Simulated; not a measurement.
We consider cubic perovskite PbTiO3 (cubic high-temperature phase), described by revPBE (plane waves, PAW).

Run with plane-wave cutoff 520 eV, 8×8×8 k mesh, Fermi–Dirac smearing 0.01 eV, no spin polarisation, scalar-relativistic PAW data made under PBE.

Energies at three volumes about the minimum:

| V (Å³/atom) | E − E_lowest (meV/atom) |
|---|---|
| 12.458 | 2.68 |
| 12.712 | 0.00 |
| 12.966 | 2.49 |

**Question.** Fit a parabola by hand: where is the minimum, what lattice constant follows, and what is the bulk modulus?

**Answer.** Slopes: (0.00 − 2.68)/(12.712 − 12.458) = -10.551 and (2.49 − 0.00)/(12.966 − 12.712) = 9.803 meV/Å³. Curvature E″ = 2 × (9.803 − (-10.551))/(12.966 − 12.458) = 80.134 meV/Å⁶. From the middle of the first interval, the slope vanishes at V0 = 12.5850 − (-10.551)/80.134 = 12.717 Å³/atom. B = V0 E″ = 12.717 × 80.134 meV/Å³ × 0.1602 GPa per meV/Å³ = 163 GPa. With 5 atoms in the cube, a = (5 × 12.717)^(1/3) = 3.991 Å. The full Birch–Murnaghan fit to all volumes gives V0 = 12.712 Å³/atom and B0 = 163 GPa.

Measured, for comparison: lattice constant a 3.93 Å (0 K, cubic phase extrapolated to 0 K; as tabulated in Bilc et al. (2008), arXiv:0805.0753).

Note: the relaxation could not lower the start's symmetry, so the cell can be a saddle point above a distorted one.
